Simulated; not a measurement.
Take Be₂C (space group Fm-3m, No. 225) as the base.

```
Be2C
1.0
    0.00000     2.16425     2.16425
    2.16425     0.00000     2.16425
    2.16425     2.16425     0.00000
Be C
2 1
Cartesian
  1.08212   1.08212   1.08212
  3.24637   3.24637   3.24637
  0.00000   0.00000   0.00000
```

Cartesian axes are those of the cell as printed.

The values are results of DFT with PBE, PAW potentials and a 420 eV plane-wave cutoff, no spin-orbit coupling, not measurements.

Strains are applied to the cell and any free atomic positions relax; under biaxial strain the out-of-plane vector relaxes too.

One change was made to it. Results:

```json
[
 {"quantity": "valence-band top at Γ (three highest levels, from the VBM)", "base": "0.00, 0.00, 0.00 eV", "after": "0.00, -0.17, -0.17 eV"},
 {"quantity": "band gap", "base": "1.17 eV", "after": "0.86 eV"}
]
```

Name the change that was made.
A) biaxial strain +3.00 %, plane normal [001], relaxed out of plane
B) biaxial strain −1.00 %, plane normal [001], relaxed out of plane
C) biaxial strain +2.00 %, plane normal [001], relaxed out of plane
D) biaxial strain +1.00 %, plane normal [001], relaxed out of plane

C, biaxial strain +2.00 %, plane normal [001], relaxed out of plane. For comparison, the band gap in the other runs: biaxial strain +1.00 %, plane normal [001], relaxed out of plane gives 1.01 eV; biaxial strain −1.00 %, plane normal [001], relaxed out of plane gives 1.10 eV; biaxial strain +3.00 %, plane normal [001], relaxed out of plane gives 0.72 eV.

No phonon test of stability was made.
